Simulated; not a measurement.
Smallest direct gap on the k points sampled of fluorite SrF2 at several levels of theory

No measured gap is used here.

```
level (code)           value (eV)  cell (Å³/atom)
---------------------  ----------  --------------
LDA+SOC                ?           16.26
PBE                 7.05           16.26
r²SCAN+rVV10        7.63           15.96
Hartree–Fock       18.47           16.26
G0W0@PBE           10.76           16.26
```

Complete the blanks.


- LDA+SOC, value (eV): 6.64

At these levels the smallest gap is indirect and lower: LDA+SOC 6.57, PBE 6.95, r²SCAN+rVV10 7.53, Hartree–Fock 18.40, G0W0@PBE 10.65 eV. Computed values are for a static lattice. Spin–orbit coupling is included only where a level's name says +SOC; with heavier elements it mostly lowers gaps and can invert bands.  Values are at the measured cell; r²SCAN+rVV10 at the level's own equilibrium cell. Cutoffs and k meshes differ between the levels. The program's density-functional and Hartree–Fock values are scalar-relativistic unless marked +SOC, with PAW data made under PBE.
